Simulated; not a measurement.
zinc blende AlP, (001) cell, strained to Si -1.0% (held in plane at the lattice of Si strained by -1 %): strain -1.66 and -1.66 % in plane, +1.56 % along the normal after relaxing.

```xyz
4
Lattice="3.8304 0.0000 0.0000 0.0000 3.8304 0.0000 0.0000 0.0000 5.5943" Properties=species:S:1:pos:R:3 pbc="T T T"
Al     0.0000     0.0000     0.0000
P      1.9152     0.0000     1.3986
Al     1.9152     1.9152     2.7972
P      0.0000     1.9152     4.1957
```

Methods: PBE (plane waves to 420 eV, PAW); PBE with spin-orbit coupling (plane waves to 420 eV, PAW); HSE06 (plane waves to 420 eV, PAW); HSE06 with spin-orbit coupling (plane waves to 420 eV, PAW). Geometries and values that name no level are of the first. Values not marked SOC have no spin–orbit coupling; PBE gaps are too small against experiment. Its k-point mesh 8×8×6, Fermi–Dirac width 0.01 eV. HSE06 ran on meshes of its own (5×5×4, 5×5×3); its edges and gaps are taken over the mesh and over extra points off it, mostly where PBE has its edges.

All levels ran on one geometry.

| level | mesh | gap (eV) | valence edge over the mean potential (eV) | conduction edge (eV) |
|---|---|---|---|---|
| PBE | 8×8×6 | 1.49 | 2.85 | 4.34 |
| HSE06 | 5×5×4 | 2.17 | 2.37 | 4.54 |
| PBE+SOC | 8×8×6 | 1.47 | 2.87 | 4.34 |
| HSE06+SOC | 5×5×3 | 2.15 | 2.39 | 4.54 |
